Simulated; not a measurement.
Start from AlN in the zinc blende structure (space group F-43m, No. 216).

```
AlN
1.0
    0.00000     2.17113     2.17113
    2.17113     0.00000     2.17113
    2.17113     2.17113     0.00000
Al N
1 1
Cartesian
  0.00000   0.00000   0.00000
  1.08557   1.08557   1.08557
```

Computed with an electronic-structure code, LDA, PAW, cutoff 420 eV, no SOC.

Base values:

| Item | Result |
|---|---|
| Electron mass | 0.52 mₑ along k, 0.32 mₑ across (at X) |
| Width of the top valence band | 2.76 eV |
| Valley order | X along ⟨100⟩ 3.25 eV; Γ 4.39 eV |

It is then changed as follows: the cell is scaled by 1.0300 in all directions; the atoms relax in the strained cell.

### Question
How does this affect the electron mass?

### Answer
The electron mass becomes 0.54 mₑ along k, 0.33 mₑ across (at X) (base: 0.52 mₑ along k, 0.32 mₑ across (at X)).

### Question
What happens to the width of the top valence band?

### Answer
The width of the top valence band decreases by 0.19 eV, from 2.76 eV to 2.57 eV.

### Question
Estimate the effect on the valley order.

### Answer
The valley order (the lowest conduction-band minima on the path, energy above the VBM, named in the base's zone) becomes X along ⟨100⟩ 3.20 eV; Γ 3.61 eV (base: X along ⟨100⟩ 3.25 eV; Γ 4.39 eV).

### Question
Estimate the hole mass in the strained cell.

### Answer
The hole mass (degenerate bands, along [100]) is 0.29, 1.4, 1.4 mₑ (at Γ).

Masses are band curvatures over ±0.01 Å⁻¹ around the edge. Along k means along the line from Γ to the band edge. No phonon test of stability was made. This is not the structure that AlN has at room temperature and ambient pressure.
